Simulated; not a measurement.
Consider Ti vacancy in TiRu (Pm-3m), neutral cell. These are PBE, PAW (plane waves to 420 eV) values and carry that method's errors.

36-site cell at the relaxed PBE lattice, a 2×2×3 k-point mesh shifted by half a step, smearing 0.10 eV, spin-restricted, no finite-size correction. No zero-point or tunnelling terms. Forms of the defect that were not tried may lie lower.

Barriers: single points on a 3×3×5 k-point mesh shifted by half a step at the bands' geometries (they differ from the bands' own by up to 0.10 eV, and are uncertain by about as much).

Relaxed starting cell (atoms counted from 1):

```
CELL_PARAMETERS angstrom
      9.24498     0.00000     0.00000
      0.00000     9.24498     0.00000
      0.00000     0.00000     6.16332
ATOMIC_POSITIONS crystal
  Ti 0.99935 0.99987 0.50222
  Ti 0.99934 0.32489 0.00225
  Ti 0.99936 0.33098 0.50229
  Ti 0.99921 0.67465 0.00197
  Ti 0.99938 0.66879 0.50204
  Ti 0.32432 0.99969 0.00217
  Ti 0.33040 0.99976 0.50214
  Ti 0.33158 0.33204 0.00203
  Ti 0.33048 0.33094 0.50208
  Ti 0.33153 0.66739 0.00204
  Ti 0.33049 0.66868 0.50216
  Ti 0.67405 0.99973 0.00221
  Ti 0.66819 0.99976 0.50219
  Ti 0.66698 0.33205 0.00218
  Ti 0.66826 0.33088 0.50224
  Ti 0.66694 0.66745 0.00213
  Ti 0.66830 0.66867 0.50209
  Ru 0.16674 0.16737 0.25389
  Ru 0.16673 0.16725 0.75077
  Ru 0.16482 0.49985 0.25108
  Ru 0.16476 0.49981 0.75325
  Ru 0.16678 0.83237 0.25384
  Ru 0.16664 0.83239 0.75065
  Ru 0.49925 0.16526 0.25120
  Ru 0.49921 0.16525 0.75338
  Ru 0.49926 0.49982 0.25156
  Ru 0.49929 0.49981 0.75280
  Ru 0.49934 0.83426 0.25102
  Ru 0.49918 0.83427 0.75320
  Ru 0.83177 0.16730 0.25371
  Ru 0.83173 0.16720 0.75061
  Ru 0.83383 0.49982 0.25118
  Ru 0.83379 0.49981 0.75334
  Ru 0.83185 0.83239 0.25386
  Ru 0.83179 0.83229 0.75067
```

End state 1 differs by these moves (Å; atoms that move under 0.08 Å are left out):

```json
[
 {"atom": "1", "element": "Ti", "Δx": "0.04", "Δy": "0.04", "Δz": "0.12"},
 {"atom": "19", "element": "Ru", "Δx": "-1.44", "Δy": "-1.44", "Δz": "1.43"}
]
```

Task: What is the computed forward and backward barriers to end state 1 (PBE, PAW)?

Result: forward 1.90 eV, backward 0.92 eV; at the saddle point atom 19 has neighbours 2 Ru at 2.65, Ru at 2.74; Ti at 2.58, 2 Ti at 2.61, 2 Ti at 3.09, Ti at 3.20 Å. The saddle point's order was not checked, and it lies on a symmetry element of the cell, where a band can be held.

End state 2 differs by these moves (Å; atoms that move under 0.08 Å are left out):

```csv
atom,element,Δx,Δy,Δz
6,Ti,-2.94,0.00,0.00
12,Ti,-0.16,0.00,0.00
```

Task: What forward and backward barriers to end state 2 does PBE, PAW give?

Result: forward 2.63 eV, backward 2.63 eV; at the saddle point atom 6 has neighbours 3 Ru at 2.36, Ru at 2.36 Å. The saddle point's order was not checked, and it lies on a symmetry element of the cell, where a band can be held.
